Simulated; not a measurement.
Take LiNbO₃ (space group R-3c, No. 167; a = 5.2230 Å, c = 13.7950 Å (hexagonal axes)) as the base. Axes: x lies along a and z along c of the hexagonal cell.

The values are results of PBE (plane waves to 420 eV, PAW, without spin-orbit coupling), not measurements.

For the base:

The smallest direct gap is 2.63 eV. The band gap is 2.50 eV and the width of the top valence band is 0.35 eV.

One thing is altered: compressive biaxial strain of 3.12 % in the plane normal to [001], as in epitaxy on a mismatched substrate; the out-of-plane cell vector and the atoms relax.

Problem. Predict the new smallest direct gap, band gap, ratio −ε⊥/ε∥ and width of the top valence band.

Solution. The smallest direct gap increases by 0.069 eV to 2.69 eV; the band gap goes up by 0.05 eV (2.50 eV → 2.55 eV); the ratio −ε⊥/ε∥ is 0.79; the width of the top valence band stays essentially unchanged (0.35 eV against 0.36 eV).

No phonon test of stability was made.

The program is a first-principles code.
